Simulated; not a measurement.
Input of the mobility step, LDA, finite-displacement electron-phonon coupling, linearised Boltzmann equation, Si (Fd-3m). Condition of this run: hydrostatic pressure -5 GPa (the target of the relaxation).

Input:
```
crystal:
  lattice:
    - [0.0, 2.7544269844, 2.7544269844]
    - [2.7544269844, 0.0, 2.7544269844]
    - [2.7544269844, 2.7544269844, 0.0]
  atoms:
    - { symbol: Si, position: [0.0, 0.0, 0.0] }
    - { symbol: Si, position: [0.25, 0.25, 0.25] }
kpoints:
  mp_grid: { grid: [8, 8, 8] }
hamiltonian:
  xc: lda
  pseudopotentials: { kind: paw }
scf:
  occupations: { method: fixed }
phonons:
  supercell: [4, 4, 4]
  carrier_mobility: { temperatures: [150, 200, 250, 300, 350, 400, 500, 600] }
```

An excerpt of its output:

```
--- Carrier mobility (electrons): potentials and phonons of a 4×4×4 supercell ---
  scattering by the run's harmonic phonons alone; scattering by impurities, by other carriers and their screening is left out, and so is spin–orbit coupling
  band edge at 6.1514 eV
  valley at (0.0000 0.4184 0.4184), 6 points alike, 0.00 meV above the edge
  a displaced site's charge and quadrupole, each over the dielectric constant: up to 0.000 e and 0.559 e·Å; the charges' sum missed by 0.095 e
  the run chose the mesh 98×98×98 (1.5 steps from a valley's bottom to the thermal energy of 150 K, as the couplings on a denser one leave too little of the memory); type phonons.carrier_mobility.mesh for another
  mobility, cm²/(V·s), of a tensor a third of its trace; what the velocities' spread within the cells of the mesh adds; mean energy transported, in kT; Lorenz number, in (k/e)²:
           mesh  steps/k_T     T (K)         cm⁻³     solution         MRTA        SERTA  in cells    energy    Lorenz
       98×98×98       1.48    150.00          few     6.4796e3     6.4501e3     6.1592e3    7.56 %     1.793     1.303
       98×98×98       1.71    200.00          few     3.3800e3     3.3686e3     3.2365e3    5.80 %     1.716     1.201
       98×98×98       1.91    250.00          few     2.0101e3     2.0050e3     1.9363e3    4.79 %     1.666     1.206
       98×98×98       2.09    300.00          few     1.3153e3     1.3127e3     1.2727e3    4.12 %     1.637     1.243
       98×98×98       2.26    350.00          few     9.2187e2     9.2038e2     8.9500e2    3.64 %     1.619     1.286
       98×98×98       2.41    400.00          few     6.7931e2     6.7840e2     6.6122e2    3.28 %     1.609     1.328
       98×98×98       2.70    500.00          few     4.0961e2     4.0919e2     4.0021e2    2.76 %     1.600     1.408
       98×98×98       2.96    600.00          few     2.7186e2     2.7163e2     2.6634e2    2.40 %     1.602     1.486
       49×49×49       0.74    150.00          few     6.7555e3     6.7275e3     6.6225e3   28.49 %     1.753     1.289
       49×49×49       0.85    200.00          few     3.4562e3     3.4453e3     3.3884e3   22.68 %     1.692     1.199
       49×49×49       0.95    250.00          few     2.0358e3     2.0309e3     1.9985e3   19.02 %     1.651     1.207
       49×49×49       1.05    300.00          few     1.3257e3     1.3231e3     1.3031e3   16.49 %     1.627     1.245
       49×49×49       1.13    350.00          few     9.2660e2     9.2516e2     9.1187e2   14.62 %     1.612     1.288
       49×49×49       1.21    400.00          few     6.8166e2     6.8077e2     6.7143e2   13.19 %     1.604     1.329
       49×49×49       1.35    500.00          few     4.1029e2     4.0989e2     4.0471e2   11.12 %     1.597     1.409
       49×49×49       1.48    600.00          few     2.7208e2     2.7186e2     2.6868e2    9.71 %     1.599     1.486
  SERTA leaves out what is scattered into a state
  not converged in the mesh: from the mesh of half the divisions the mobility moves by up to 4.26 %; 7.6 % of it stand in the velocities' spread within the cells; MRTA moves by up to 4.30 %
  the changes of the potential over all sites missed a rigid shift's by 0.01 % (the site terms' by 0.31 %)
  the long waves of the potentials, up to 0.494 1/Å, are read off 3 elongated supercells
  the phonons are corrected at the wavevectors of the elongated supercells: the repeat alone misses a frequency there by up to 8.48 %, and what leaves one of them out by up to 5.19 %
```

Scattering by harmonic phonons alone: no impurities, screening or carrier-carrier scattering, bands fixed at 0 K. From a coarser fine mesh the values given move by up to 4 %. The mesh was bound by memory.
